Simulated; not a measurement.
This input is the reference run, SnO$_{2}$ in the rutile structure (space group P4_2/mnm, No. 136), computed with r2SCAN/PAW, spin-orbit coupling left out:

Input:
```yaml
crystal:
  lattice:
    - [4.7599111767, 0, 0]
    - [0, 4.7599111767, 0]
    - [0, 0, 3.2007549295]
  atoms:
    - { symbol: Sn, position: [0, 0, 0] }
    - { symbol: Sn, position: [0.5, 0.5, 0.5] }
    - { symbol: O, position: [0.3059103721, 0.3059103721, 0] }
    - { symbol: O, position: [0.8059103721, 0.1940896279, 0.5] }
    - { symbol: O, position: [0.1940896279, 0.8059103721, 0.5] }
    - { symbol: O, position: [0.6940896279, 0.6940896279, 0] }
basis: { ecutwfc: 500, ecutrho_ratio: 4, xc_grid: 4, fft_grid_basis: typed }
kpoints: { mp_grid: { grid: [7, 7, 10] } }
hamiltonian:
  xc: r2scan
  dispersion: none
  pseudopotentials: { kind: paw }
scf: { occupations: { method: fermi_dirac, width: 0.05 }, convergence: { dr2_threshold: 0.0000000006 } }
output: { forces: true, stress: true }
checkpoint: { write: state.ck, write_every: 1000 }
```

Question: Write the input for this change: strain tensor (xx, yy, zz, yz, xz, xy) = (0.0031, −0.0112, −0.0239, −0.00955, 0.00305, 0.0141); the atoms relax in the strained cell.

Answer: 
Input:
```yaml
crystal:
  lattice:
    - [4.7746669013, 0.0671147476, 0.0145177291]
    - [0.0671147476, 4.7066001715, -0.0454571517]
    - [0.0097623025, -0.0305672096, 3.1242568867]
  atoms:
    - { symbol: Sn, position: [0, 0, 0] }
    - { symbol: Sn, position: [0.5, 0.5, 0.5] }
    - { symbol: O, position: [0.3059103721, 0.3059103721, 0] }
    - { symbol: O, position: [0.8059103721, 0.1940896279, 0.5] }
    - { symbol: O, position: [0.1940896279, 0.8059103721, 0.5] }
    - { symbol: O, position: [0.6940896279, 0.6940896279, 0] }
basis: { ecutwfc: 500, ecutrho_ratio: 4, xc_grid: 4, fft_grid_basis: typed }
kpoints: { mp_grid: { grid: [7, 7, 10] } }
hamiltonian:
  xc: r2scan
  dispersion: none
  pseudopotentials: { kind: paw }
scf: { occupations: { method: fermi_dirac, width: 0.05 }, convergence: { dr2_threshold: 0.0000000006 } }
relax: { f_tol: 0.005, max_steps: 50 }
output: { forces: true, stress: true }
checkpoint: { write: state.ck, write_every: 1000 }
```
This is the input that was run.

No phonon test of stability was made.
